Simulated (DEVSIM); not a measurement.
Structure: Mo/Ta2O5/p-In0.53Ga0.47As capacitor, at 400 K.

Layer 1 from the left is Ta2O5, thickness (nm) 9.40. Layer 2 from the left is In0.53Ga0.47As, thickness (nm) 9400, Na (cm⁻³) 3.6e15.

Metal gate on the left, work function 4.6 eV. Fixed charge at the semiconductor interface -2.2e11 cm⁻² (in units of +e); interface traps 4.5e12 cm⁻² eV⁻¹, uniform in energy, neutral level at 0.7 of the gap above the valence band.

This is a model device: material constants are rounded textbook-type values typed into the input, and sizes, dopings and lifetimes were drawn at random. Values at 300 K; Nc and Nv go as T^1.5, mobilities as T to minus their exponent, the gap by Varshni's rule with the affinity fixed.

Ta2O5: gap (eV) 4.4, affinity (eV) 3.3, permittivity 24. In0.53Ga0.47As: gap (eV) 0.74, affinity (eV) 4.51, permittivity 13.9, Nc (cm⁻³) 2.1e17, Nv (cm⁻³) 7.7e18, Varshni α (eV/K) 0.00035, Varshni β (K) 190.

Model (solved in DEVSIM): 1D Poisson equation in equilibrium, Boltzmann statistics, complete ionisation; no quantum confinement or tunnelling. Metal contacts follow the ideal Schottky-Mott rule: no Fermi-level pinning, no interface dipoles.

Question: What does the simulation give for the flat-band voltage, the threshold voltage (band bending 2φF)?

Answer: flat-band voltage -0.39 V; threshold voltage (band bending 2φF) -0.02 V.
